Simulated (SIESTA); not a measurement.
## Sensitivity of a calculation on TiAsPd (P-62m, 9 atoms in the cell) to its settings

```yaml
crystal:
  lattice:
    - [6.59439, 0.00000, 0.00000]
    - [-3.29719, 5.71091, 0.00000]
    - [0.00000, 0.00000, 3.82517]
  atoms:
    - { symbol: Ti, position: [0.59409, 0.00000, 0.00000], spin: 1.0 }
    - { symbol: Ti, position: [0.40591, 0.40591, 0.00000], spin: 1.0 }
    - { symbol: Ti, position: [0.00000, 0.59409, 0.00000], spin: 1.0 }
    - { symbol: As, position: [0.33333, 0.66667, 0.50000] }
    - { symbol: As, position: [0.66667, 0.33333, 0.50000] }
    - { symbol: As, position: [0.00000, 0.00000, 0.00000] }
    - { symbol: Pd, position: [0.26217, 0.00000, 0.50000] }
    - { symbol: Pd, position: [0.73783, 0.73783, 0.50000] }
    - { symbol: Pd, position: [0.00000, 0.26217, 0.50000] }
```
(The spins are starting values, not results.)

Base run A: GGA PBEsol, numerical atomic orbitals DZP, PseudoDojo PBEsol standard norm-conserving potentials (rewritten from UPF to PSML) (SIESTA), self-consistent single point.

Its settings: XC.functional = GGA; XC.authors = PBEsol; potentials = PseudoDojo PBEsol standard; PAO.BasisSize = DZP; PAO.EnergyShift = 0.005 Ry; MeshCutoff = 400 Ry; kgrid.MonkhorstPack = 4 4 6; OccupationFunction = MP; OccupationMPOrder = 1; ElectronicTemperature = 0.2 eV; Spin = polarized; DM.InitSpin = [1 +1.00, 2 +1.00, 3 +1.00, 4 +0.00, 5 +0.00, 6 +0.00, 7 +0.00, 8 +0.00, 9 +0.00]; MaxSCFIterations = 150; SCF.Mixer.Method = Pulay; SCF.Mixer.Weight = 0.1; SCF.Mixer.History = 8; SCF.DM.Tolerance = 1.0E-05.

The starting cell comes from a database of computed structures (which also holds hypothetical and non-ambient phases and stackings), without a prior relaxation at this level. The magnetic order is the one reached from the typed start; others were not searched systematically. Values carry the incompleteness of an atom-centred basis. In the base run, with a pressure of about -4 GPa the cell is away from its equilibrium volume at this level.

ΔF is the free energy per atom less that of run A. A dash stands where there is no value to compare (another energy zero or no entropy term, no result, no spin, no clean gap, or a mesh too coarse for one). Absolute energies have different zeros for different potentials, functionals, Hubbard and dispersion terms and are not compared across them.

Runs D sample the zone with one or two k-points, far too few for so small a cell.

Runs:
- B: OccupationFunction: MP → FD; OccupationMPOrder: 1 → default
- C: 1 x 2 x 1 supercell, mesh divided to match; kgrid.MonkhorstPack: 4 4 6 → 4 2 6
- D: kgrid.MonkhorstPack: 4 4 6 → 1 1 2
- E: pseudopotentials: PseudoDojo PBEsol standard → PseudoDojo PBEsol fully relativistic; Spin: polarized → spin-orbit [GGA PBEsol with spin-orbit coupling]
- F: opposed starting moments (1 -1 -1 0 0 0 0 0 0 μB); DM.InitSpin: [1 +1.00, 2 +1.00, 3 +1.00, 4 +0.00, 5 +0.00, 6 +0.00, 7 +0.00, 8 +0.00, 9 +0.00] → [1 +1.00, 2 -1.00, 3 -1.00, 4 +0.00, 5 +0.00, 6 +0.00, 7 +0.00, 8 +0.00, 9 +0.00]
- G: MaxSCFIterations: 150 → 300; SCF.Mixer.Weight: 0.1 → 0.2
- H: MaxSCFIterations: 150 → 300; SCF.Mixer.History: 8 → 1

```tsv
run	ΔF (meV/atom)	pressure (GPa)	largest force (eV/Å)	size of the net moment (μB/atom)	k-points	valence electrons
A	0.00	-3.69	0.196	0.15	60	135
B	-55.9	-3.16	0.245	0.00	60	135
C	0.00	-3.69	0.197	0.15	31	270
D	-25.6	-3.17	0.176	0.34	2	135
E	–	-3.85	0.205	0.15	96	135
F	0.00	-3.69	0.196	0.15	60	135
G	0.00	-3.69	0.196	0.15	60	135
H	0.00	-3.69	0.197	0.15	60	135
```

Run B against A: The free energy drops by 55.9 meV/atom, the pressure goes from -3.69 to -3.16 GPa, the largest force goes from 0.196 to 0.245 eV/Å and the size of the net moment goes from 0.15 to 0.00 μB/atom.

Run D against A: The free energy falls by 25.6 meV/atom, the pressure goes from -3.69 to -3.17 GPa, the largest force goes from 0.196 to 0.176 eV/Å and the size of the net moment goes from 0.15 to 0.34 μB/atom.

Run B lost its moments and ended non-magnetic. Its lower free energy doesn't show that the non-magnetic state is more stable: at a width of 0.2 eV, Fermi–Dirac smearing brings a large electronic entropy term, which first-order Methfessel–Paxton smearing mostly removes.
